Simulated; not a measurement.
## TiSi (model structure, started from the WC type, P-6m2, No. 187, 2 atoms in the cell): properties by level of theory

```tsv
level (code)	lattice constant a (Å)	c axis length (Å)	enthalpy of formation (eV/atom)
PBE	2.871	4.208	-0.485
PBEsol	2.836	4.182	-0.570
PBE-D3(BJ)	2.817	4.174	-0.581
r²SCAN	2.856	4.196	-0.472
```

The program's density-functional and Hartree–Fock values are scalar-relativistic unless marked +SOC, with PAW data made under PBE.

The crystal itself was run without spin with PBE, PBEsol, PBE-D3(BJ), r²SCAN; a magnetic state was not tried in these runs.

Computed values are for the static lattice.

A model structure was made by putting elements into a prototype or built by hand; it is no filed structure, need not be a known phase, and can be a saddle point held by its symmetry.

The program is a quantum-chemistry and plane-wave code.
